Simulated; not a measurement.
Formation energy of the bound charge states of H interstitial started on O in rock-salt CaO (start: bound to O, open side; 64-site cell, 2×2×2 shifted sampling) against the Fermi level, O-rich (Δμ(H) = -1.25 eV, bounded by H2O molecule; only phases computed here count, gases as isolated molecules at 0 K). Method: PBE, PAW (plane waves to 420 eV).

Relaxed sites: at q = +1 H stays bound to one O (O–H 0.97 Å); at q = 0 and −1 it leaves the O for the interstitial site amid four Ca and four O.

Details: 64-site cell; 2×2×2 shifted k-points; host gap 3.66 eV; charged states image-corrected; not converged in cell size.

```csv
E_F − E_VBM (eV),q = +1,q = 0,q = −1
0.00,0.44,3.93,5.57
0.46,0.89,3.93,5.12
0.91,1.35,3.93,4.66
1.37,1.81,3.93,4.20
1.83,2.27,3.93,3.74
2.29,2.72,3.93,3.29
2.74,3.18,3.93,2.83
3.20,3.64,3.93,2.37
3.66,4.09,3.93,1.92
```

Crossings of the lowest lines: (+1/−1) at 2.57 eV.
